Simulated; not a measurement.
Start of a relaxation of rock-salt ZrN (0 0 1) on rutile SnO2 (1 0 0) (film strained to the substrate, started from cuts of the bulks and a machine-learned relaxation; slabs Sn10O24 and N12Zr12, which can lie off the formulas), prepared with a machine-learned potential:

```yaml
crystal:
  lattice:
    - [3.23842, 0.00000, 0.04209]
    - [3.23842, 9.65485, 0.13955]
    - [0.84507, 1.84726, 23.59492]
  atoms:
    - { symbol: Sn, position: [0.06878, 0.96454, 0.21104] }
    - { symbol: Sn, position: [0.57900, 0.45716, 0.20425] }
    - { symbol: Sn, position: [0.36044, 0.22246, 0.10053] }
    - { symbol: Sn, position: [0.83121, 0.74283, 0.11017] }
    - { symbol: O, position: [0.95974, 0.14639, 0.05217] }
    - { symbol: O, position: [0.43999, 0.65388, 0.05327] }
    - { symbol: O, position: [0.24417, 0.37025, 0.02541] }
    - { symbol: O, position: [0.69164, 0.91279, 0.05143] }
    - { symbol: O, position: [0.49248, 0.05946, 0.16442] }
    - { symbol: O, position: [0.99646, 0.55635, 0.15973] }
    - { symbol: O, position: [0.74785, 0.31849, 0.13715] }
    - { symbol: O, position: [0.24642, 0.81260, 0.15143] }
    - { symbol: Sn, position: [0.03979, 0.92070, 0.41087] }
    - { symbol: Sn, position: [0.54251, 0.41509, 0.41657] }
    - { symbol: Sn, position: [0.30042, 0.19525, 0.31096] }
    - { symbol: Sn, position: [0.81280, 0.68317, 0.31054] }
    - { symbol: O, position: [0.89939, 0.11140, 0.26930] }
    - { symbol: O, position: [0.41185, 0.59983, 0.26708] }
    - { symbol: O, position: [0.16711, 0.35439, 0.24372] }
    - { symbol: O, position: [0.65821, 0.86024, 0.25032] }
    - { symbol: O, position: [0.45119, 0.02310, 0.37093] }
    - { symbol: O, position: [0.95656, 0.51635, 0.37465] }
    - { symbol: O, position: [0.70276, 0.27775, 0.35267] }
    - { symbol: O, position: [0.21029, 0.77099, 0.35137] }
    - { symbol: Sn, position: [0.28159, 0.13564, 0.51862] }
    - { symbol: Sn, position: [0.77608, 0.65311, 0.51327] }
    - { symbol: O, position: [0.87192, 0.06364, 0.47443] }
    - { symbol: O, position: [0.37345, 0.56774, 0.47480] }
    - { symbol: O, position: [0.12150, 0.31896, 0.46265] }
    - { symbol: O, position: [0.62202, 0.82356, 0.45517] }
    - { symbol: O, position: [0.46563, 0.94624, 0.57208] }
    - { symbol: O, position: [0.90648, 0.50275, 0.58042] }
    - { symbol: O, position: [0.69189, 0.20241, 0.57025] }
    - { symbol: O, position: [0.19220, 0.72065, 0.56466] }
    - { symbol: N, position: [0.26860, 0.51311, 0.76974] }
    - { symbol: N, position: [0.93735, 0.84613, 0.76197] }
    - { symbol: N, position: [0.59505, 0.18162, 0.76199] }
    - { symbol: N, position: [0.93372, 0.36433, 0.67435] }
    - { symbol: N, position: [0.64703, 0.70841, 0.66144] }
    - { symbol: N, position: [0.25237, 0.04604, 0.66936] }
    - { symbol: N, position: [0.61319, 0.51725, 0.94572] }
    - { symbol: N, position: [0.83907, 0.81604, 0.95437] }
    - { symbol: N, position: [0.52697, 0.13199, 0.95610] }
    - { symbol: N, position: [0.90786, 0.32146, 0.86626] }
    - { symbol: N, position: [0.58575, 0.67132, 0.84899] }
    - { symbol: N, position: [0.24184, 0.99490, 0.85660] }
    - { symbol: Zr, position: [0.92752, 0.34935, 0.76404] }
    - { symbol: Zr, position: [0.61120, 0.68347, 0.75388] }
    - { symbol: Zr, position: [0.27095, 0.00820, 0.75914] }
    - { symbol: Zr, position: [0.34261, 0.54283, 0.63545] }
    - { symbol: Zr, position: [0.01429, 0.88058, 0.62546] }
    - { symbol: Zr, position: [0.59862, 0.20537, 0.65888] }
    - { symbol: Zr, position: [0.85615, 0.29144, 0.97185] }
    - { symbol: Zr, position: [0.01058, 0.60299, 0.99209] }
    - { symbol: Zr, position: [0.17591, 0.95553, 0.99234] }
    - { symbol: Zr, position: [0.24236, 0.50410, 0.86730] }
    - { symbol: Zr, position: [0.91729, 0.82625, 0.86523] }
    - { symbol: Zr, position: [0.56988, 0.15475, 0.86555] }
```

The numbers are results of PBE (plane waves to 420 eV, PAW), not measurements. Spin–orbit coupling is left out; the runs are not spin-polarised. Its k-point mesh 8×3×1, Fermi–Dirac width 0.05 eV.

Held fixed: cell quantities a, b, gamma; free forces relaxed under 0.04 eV/Å.

Task: What does it relax into, and how much energy is released?

Result: The energy falls by 0.580 eV, and the end has space group P1.

```yaml
crystal:
  lattice:
    - [3.23791, -0.00028, 0.07122]
    - [3.23802, 9.65462, 0.16240]
    - [1.05923, 1.83367, 23.42256]
  atoms:
    - { symbol: Sn, position: [0.08456, 0.96406, 0.21130] }
    - { symbol: Sn, position: [0.59473, 0.45775, 0.20393] }
    - { symbol: Sn, position: [0.38253, 0.22183, 0.10081] }
    - { symbol: Sn, position: [0.85272, 0.74522, 0.10946] }
    - { symbol: O, position: [0.97937, 0.14907, 0.05280] }
    - { symbol: O, position: [0.46962, 0.65948, 0.05224] }
    - { symbol: O, position: [0.27327, 0.36979, 0.02518] }
    - { symbol: O, position: [0.71492, 0.91348, 0.05073] }
    - { symbol: O, position: [0.51061, 0.06076, 0.16556] }
    - { symbol: O, position: [0.01347, 0.56056, 0.15987] }
    - { symbol: O, position: [0.76746, 0.31798, 0.13856] }
    - { symbol: O, position: [0.26448, 0.81343, 0.15106] }
    - { symbol: Sn, position: [0.03009, 0.92091, 0.41094] }
    - { symbol: Sn, position: [0.53269, 0.41503, 0.41805] }
    - { symbol: Sn, position: [0.30364, 0.19625, 0.31127] }
    - { symbol: Sn, position: [0.81745, 0.68251, 0.31107] }
    - { symbol: O, position: [0.91022, 0.10981, 0.27021] }
    - { symbol: O, position: [0.42195, 0.59877, 0.26803] }
    - { symbol: O, position: [0.17627, 0.35635, 0.24456] }
    - { symbol: O, position: [0.67169, 0.85798, 0.25002] }
    - { symbol: O, position: [0.44732, 0.02311, 0.37118] }
    - { symbol: O, position: [0.95230, 0.51611, 0.37547] }
    - { symbol: O, position: [0.70067, 0.27869, 0.35313] }
    - { symbol: O, position: [0.20810, 0.77221, 0.35136] }
    - { symbol: Sn, position: [0.26554, 0.13100, 0.51947] }
    - { symbol: Sn, position: [0.74455, 0.65639, 0.51440] }
    - { symbol: O, position: [0.85655, 0.06252, 0.47415] }
    - { symbol: O, position: [0.35116, 0.56873, 0.47550] }
    - { symbol: O, position: [0.11142, 0.31412, 0.46256] }
    - { symbol: O, position: [0.60811, 0.82158, 0.45432] }
    - { symbol: O, position: [0.43020, 0.94172, 0.57280] }
    - { symbol: O, position: [0.86034, 0.50832, 0.58205] }
    - { symbol: O, position: [0.67259, 0.19732, 0.57073] }
    - { symbol: O, position: [0.15482, 0.72080, 0.56619] }
    - { symbol: N, position: [0.25350, 0.51882, 0.76328] }
    - { symbol: N, position: [0.92146, 0.85302, 0.75968] }
    - { symbol: N, position: [0.58964, 0.18305, 0.76126] }
    - { symbol: N, position: [0.95127, 0.36379, 0.67199] }
    - { symbol: N, position: [0.61440, 0.71047, 0.66248] }
    - { symbol: N, position: [0.26837, 0.04908, 0.66801] }
    - { symbol: N, position: [0.66883, 0.51529, 0.94248] }
    - { symbol: N, position: [0.86908, 0.80868, 0.95396] }
    - { symbol: N, position: [0.55582, 0.12113, 0.95688] }
    - { symbol: N, position: [0.90340, 0.32032, 0.86173] }
    - { symbol: N, position: [0.55380, 0.67653, 0.84914] }
    - { symbol: N, position: [0.23127, 0.99568, 0.85623] }
    - { symbol: Zr, position: [0.91599, 0.35561, 0.76341] }
    - { symbol: Zr, position: [0.59073, 0.68620, 0.75545] }
    - { symbol: Zr, position: [0.26269, 0.01164, 0.75872] }
    - { symbol: Zr, position: [0.29380, 0.54647, 0.63799] }
    - { symbol: Zr, position: [0.96632, 0.87932, 0.62898] }
    - { symbol: Zr, position: [0.61492, 0.20668, 0.65962] }
    - { symbol: Zr, position: [0.88254, 0.28720, 0.97148] }
    - { symbol: Zr, position: [0.06592, 0.59378, 0.99194] }
    - { symbol: Zr, position: [0.20953, 0.94797, 0.98963] }
    - { symbol: Zr, position: [0.22196, 0.49869, 0.86927] }
    - { symbol: Zr, position: [0.89749, 0.82504, 0.86525] }
    - { symbol: Zr, position: [0.56191, 0.15948, 0.86660] }
```
